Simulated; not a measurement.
Here is the system:

End structure of the (111)A surface of zinc-blende GaAs, Ga-terminated, 2x2 with 3 OH on 4 top atoms (bottom of the slab: 3 H on 4 bottom sites):

```yaml
crystal:
  lattice:
    - [8.12558, 0.00000, 0.00000]
    - [-4.06279, 7.03696, 0.00000]
    - [0.00000, 0.00000, 31.00000]
  atoms:
    - { symbol: As, position: [0.00221, 0.99758, 0.31706] }
    - { symbol: As, position: [0.49570, 0.99788, 0.31720] }
    - { symbol: As, position: [0.00221, 0.50460, 0.31706] }
    - { symbol: As, position: [0.50007, 0.50005, 0.30028] }
    - { symbol: Ga, position: [0.34612, 0.19254, 0.33828] }
    - { symbol: Ga, position: [0.83376, 0.16685, 0.33884] }
    - { symbol: Ga, position: [0.34613, 0.65366, 0.33826] }
    - { symbol: Ga, position: [0.80738, 0.65368, 0.33843] }
    - { symbol: As, position: [0.33333, 0.16667, 0.41860] }
    - { symbol: As, position: [0.83333, 0.16667, 0.41860] }
    - { symbol: As, position: [0.33333, 0.66667, 0.41860] }
    - { symbol: As, position: [0.83333, 0.66667, 0.41860] }
    - { symbol: Ga, position: [0.16667, 0.33333, 0.44536] }
    - { symbol: Ga, position: [0.66667, 0.33333, 0.44536] }
    - { symbol: Ga, position: [0.16667, 0.83333, 0.44536] }
    - { symbol: Ga, position: [0.66667, 0.83333, 0.44536] }
    - { symbol: As, position: [0.16720, 0.33372, 0.52564] }
    - { symbol: As, position: [0.66729, 0.33403, 0.52539] }
    - { symbol: As, position: [0.16442, 0.83245, 0.52553] }
    - { symbol: As, position: [0.66782, 0.83357, 0.52542] }
    - { symbol: Ga, position: [0.00036, 0.00193, 0.55318] }
    - { symbol: Ga, position: [0.49936, 0.99953, 0.55075] }
    - { symbol: Ga, position: [0.99998, 0.49869, 0.55287] }
    - { symbol: Ga, position: [0.50035, 0.50034, 0.55268] }
    - { symbol: As, position: [0.00393, 0.01040, 0.63431] }
    - { symbol: As, position: [0.49587, 0.99788, 0.62962] }
    - { symbol: As, position: [0.00324, 0.49420, 0.63380] }
    - { symbol: As, position: [0.49004, 0.49539, 0.63330] }
    - { symbol: Ga, position: [0.33863, 0.16037, 0.66146] }
    - { symbol: Ga, position: [0.81483, 0.15834, 0.66070] }
    - { symbol: Ga, position: [0.33698, 0.67781, 0.66127] }
    - { symbol: Ga, position: [0.83252, 0.66678, 0.64362] }
    - { symbol: H, position: [0.99768, 0.00288, 0.26789] }
    - { symbol: H, position: [0.50511, 0.00253, 0.26803] }
    - { symbol: H, position: [0.99782, 0.49494, 0.26789] }
    - { symbol: O, position: [0.33030, 0.15506, 0.72001] }
    - { symbol: H, position: [0.44192, 0.15601, 0.73179] }
    - { symbol: O, position: [0.76104, 0.13386, 0.71861] }
    - { symbol: H, position: [0.87369, 0.19274, 0.73677] }
    - { symbol: O, position: [0.32125, 0.66889, 0.71975] }
    - { symbol: H, position: [0.42982, 0.77869, 0.73270] }
```

Model: 41-atom slab, 14.8 Å thick at the start with caps and adatoms, 3x3x1 mesh, Fermi-Dirac 0.025 eV, dipole correction, 8 atoms held, the rest relaxed; no symmetry held; no spin, no spin-orbit, no U. It is one candidate, not shown to be the stable structure of the face.

**Question.** Give the gap of the slab on its k-mesh at the level PBE.

**Answer.** 0.68 eV

**Question.** What is the computed highest filled level below the top vacuum level (PBE)?

**Answer.** 5.87 eV
